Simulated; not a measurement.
# Worked sum: formation energy of the neutral V_Te in Te (P3₁21)

Subject: the formation energy of the neutral V_Te in Te (P3₁21). Reaction: 80 Te (P3₁21) → cell A.

A: a supercell of 81 sites of Te (P3₁21) with one empty Te site amid 2 Te; partly filled levels (a metallic host or states in the gap) with PBE; spin state with PBE: run without spin.

The program with PAW potentials; structures come from PBE+D3(BJ) relaxations, nuclei static, no net charge. The program runs with its default PAW set. Larger cells are relaxed from a start prepared with the learned potential CHGNet, on a coarser mesh till forces fall under 0.03 eV/Å, which some starts already meet. The runs are scalar-relativistic, without spin-orbit coupling. Mesh and cell size may move defect energies by 0.1 eV or more. Cell A has symmetry C2 within 0.02 Å and got no random move, so less symmetric positions, which may lie lower, weren't tried.

Total energies of the cells in eV, at zero smearing width. They compare only within one column; the weights balance every element.

```json
[
 {"cell": "A: Te:V_Te", "atoms": "80", "weight": "+1", "PBE+D3(BJ)": "-558430.54260"},
 {"cell": "Te (P3₁21)", "atoms": "81", "weight": "−80/81", "PBE+D3(BJ)": "-565411.99086"}
]
```

PBE+D3(BJ): (-558430.54260) − 80/81 × (-565411.99086) = 1.053 eV.

What follows from the PBE+D3(BJ) value: With the reservoirs of the reaction as written, and without entropy terms or charged states, the share of sites that hold the defect in equilibrium is exp(−1.05 eV/k_BT) = 5.1×10^-6 at 1000 K. This is a formal figure, since tellurium melts well below that temperature.
